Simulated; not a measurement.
By hand: energy of one form of B2O over another

Consider the energy of one form of B2O over another. The value is E(A) − E(B), in meV per atom.

A: B2O (P2), 24 atoms in the cell; this is a structure built by hand that this text hasn't matched to a measured one; metallic (partly filled levels) with PBE.
```yaml
crystal:
  lattice:
    - [-3.64683, 0.00000, -0.09213]
    - [-0.09213, 0.00000, -3.59802]
    - [0.00000, -13.91947, 0.00000]
  atoms:
    - { symbol: B, position: [0.00000, 0.00000, 0.01566] }
    - { symbol: B, position: [0.76590, 0.75104, 0.10452] }
    - { symbol: O, position: [0.50000, 0.50000, 0.06913] }
    - { symbol: B, position: [0.23410, 0.24896, 0.10452] }
    - { symbol: O, position: [0.00000, 0.50000, 0.17675] }
    - { symbol: B, position: [0.74343, 0.24637, 0.24991] }
    - { symbol: O, position: [0.50000, 0.00000, 0.17718] }
    - { symbol: B, position: [0.25657, 0.75363, 0.24991] }
    - { symbol: B, position: [0.00000, 0.00000, 0.33101] }
    - { symbol: B, position: [0.70681, 0.79651, 0.41148] }
    - { symbol: B, position: [0.50000, 0.50000, 0.33180] }
    - { symbol: B, position: [0.29319, 0.20349, 0.41148] }
    - { symbol: O, position: [0.00000, 0.50000, 0.52816] }
    - { symbol: B, position: [0.75628, 0.25650, 0.57063] }
    - { symbol: B, position: [0.50000, 0.00000, 0.50342] }
    - { symbol: B, position: [0.24372, 0.74350, 0.57063] }
    - { symbol: O, position: [0.00000, 0.00000, 0.64748] }
    - { symbol: B, position: [0.74897, 0.75047, 0.72034] }
    - { symbol: O, position: [0.50000, 0.50000, 0.64779] }
    - { symbol: B, position: [0.25103, 0.24953, 0.72034] }
    - { symbol: O, position: [0.00000, 0.50000, 0.76610] }
    - { symbol: B, position: [0.63976, 0.28682, 0.96233] }
    - { symbol: O, position: [0.50000, 0.00000, 0.76710] }
    - { symbol: B, position: [0.36024, 0.71318, 0.96233] }
```

B: B2O (P-3m1), 6 atoms in the cell; relaxed from a cell reported from measurement, but far from it by the end (a went from 2.88 to 2.55 Å, c from 7.05 to 9.66 Å), so its energy isn't that of the reported structure; metallic (partly filled levels) with PBE.
```yaml
crystal:
  lattice:
    - [2.54540, 0.00000, 0.00000]
    - [-1.27270, 2.20438, 0.00000]
    - [0.00000, 0.00000, 9.66083]
  atoms:
    - { symbol: B, position: [0.00000, 0.00000, 0.40975] }
    - { symbol: B, position: [0.00000, 0.00000, 0.59025] }
    - { symbol: B, position: [0.66667, 0.33333, 0.02941] }
    - { symbol: B, position: [0.33333, 0.66667, 0.97059] }
    - { symbol: O, position: [0.66667, 0.33333, 0.35233] }
    - { symbol: O, position: [0.33333, 0.66667, 0.64767] }
```

The program with PAW potentials; structures come from PBE+D3(BJ) relaxations, nuclei static, no net charge. The program runs with its default PAW set. Other levels take these structures. The lattices are those relaxed with PBE+D3(BJ), so at other levels the solids can be strained. Larger cells are relaxed from a start prepared with the learned potential CHGNet, on a coarser mesh till forces fall under 0.03 eV/Å, which some starts already meet. A dispersion term (D3(BJ), or D4 for r2SCAN) was computed beside these levels and is taken off wherever the name lacks it. No phonons were computed, so the higher form may be unstable once its symmetry is let go.

Total energies of the cells in eV, at zero smearing width. They compare only within one column; the weights balance every element.

```
cell            atoms  weight          PBE
--------------  -----  ------  -----------
A: B2O (P2)        24      +1  -7028.21792
B: B2O (P-3m1)      6      −4  -1756.36251
```

PBE: (-7028.21792) − 4 × (-1756.36251) = -2.768 eV; dividing by 24 atoms gives -115 meV/atom.

What follows from the PBE value: Against the thermal energy at 300 K, k_BT = 25.9 meV, the difference of 115.3 meV per atom is 4.5 k_BT. To turn the order at 1000 K, where k_BT = 86.2 meV, the higher one would need 1.3 k_B per atom more entropy.
